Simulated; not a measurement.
Consider the following.

```
CELL_PARAMETERS angstrom
      0.02981     2.61484     2.61484
      2.61484     0.02981     2.61484
      2.64465     2.64465     0.00000
ATOMIC_POSITIONS crystal
  Mg 0.00000 0.00000 0.00000
  S  0.50000 0.50000 0.50000
```

No spin polarisation.

Method: Kohn–Sham DFT with the PBE functional, run with PAW and 420 eV plane waves, spin-orbit coupling left out. k-mesh 11×11×11 (Γ-centred); smearing 0.05 eV (Fermi–Dirac).

### Question
Predict the pressure and valence-band top at Γ.

### Answer
The pressure (mean of the normal stresses, compression positive) is 0.01 GPa and the valence-band top at Γ (three highest levels, from the VBM) is 0.00, -0.11, -0.20 eV.

The levels and masses belong to the bands next to the band gap. The cells carry an imposed strain or load. Whether these cells are dynamically stable was not tested. The cell was made from MgS in the rock salt structure (space group Fm-3m, No. 225) by this change: tensor shear ε_xy = +1.14 %.
